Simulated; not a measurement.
System: zinc-blende LiBr (model structure). Method: PBE-D4 (plane waves, PAW).

Numerical settings: plane-wave cutoff 500 eV, 10×10×10 k mesh, gaussian smearing 0.02 eV, scalar-relativistic PAW data made under PBE.

Cell (relaxed at this level):

Space group F-43m (No. 216); a = b = c = 5.809 Å, α = β = γ = 90.00°

| atom | site | symmetry | x | y | z |
|---|---|---|---|---|---|
| Li | 4a | -43m | 0.0000 | 0.0000 | 0.0000 |
| Br | 4d | -43m | 0.7500 | 0.7500 | 0.7500 |
(The calculation used a cell of 2 atoms; values per cell refer to that cell.)

Problem. Give the computed band gap.

Solution. 
- band gap = 5.05 eV (on the SCF k mesh)

Note: the cell keeps the symmetry of its start, so it can be a saddle point.

Spin–orbit coupling is not included.

Static lattice: no zero-point or thermal effects.

It cost very roughly 12 core-seconds of CPU time.

A model structure was made by putting elements into a prototype or built by hand; it is no filed structure, need not be a known phase, and can be a saddle point held by its symmetry.
